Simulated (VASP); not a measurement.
SnSe2: stress against strain

SnSe2 (1T layered, P-3m1, 26.349 Å³/atom and stress up to 0.07 GPa in the relaxed cell, c along z) under an equal strain ε along x and y, with z held. PBEsol in VASP (plane waves, PAW), 480 eV, 10×10×6 Γ-centred mesh, Gaussian smearing 0.05 eV; ions are relaxed within the symmetry of each strained cell. In the unstrained cell they were left in place with forces of 0.04 eV/Å on Se, so that row lies slightly off the curve of the others. Stress is positive for a compressed cell.

Here s stands for strain and y for stress xx.

```csv
strain (%),stress xx (GPa)
-3.00,?
-2.00,2.63
-1.50,1.88
-0.50,0.49
0.00,-0.07
2.00,-2.46
```

Fit y of the 5 rows that show it with a straight line. Means: s -0.40000, y 0.494. About the means, the sum of products is -12.257 and the sum of squares of s is 9.7000; the slope is their ratio. Least squares gives y = -0.011 - 1.2636·s. Residuals (row less fit): 0.114, -0.004, -0.131, -0.059, 0.078; standard error 0.115 (degrees of freedom: 3). The slope gives the elastic constants C11 + C12 = 126 ± 4 GPa (± standard error of the fit, which holds the terms cut off).

**Question.** What does the fit predict for y at s = -3.00, and how far is the calculated value from it?

**Answer.** y = -0.011 - 1.2636 × (-3.0) = 3.780 GPa. The calculation gives 4.24 GPa, 0.460 GPa above the prediction (6.9 % of the range of y in the table). The row lies outside the fitted rows, so this is an extrapolation. From the scatter of the fitted rows alone, a prediction at this place has a standard error of 0.158 GPa, so the miss is 2.9 times that.

A polynomial of degree 2 through the 8 other runs of the series gives 4.19 there, so most of the miss is curvature that the fit leaves out. For SnSe2: without a dispersion term in the relaxation, distances and binding between the weakly bound layers, chains or molecules are unreliable, and so is what depends on them. Rows are the converged runs of the series near zero and its far end; series whose fitted rows scatter by over a few per cent of the range, as at a crossing or softening among them, aren't shown in this form. Most that stay on the fit to the last digits aren't either.
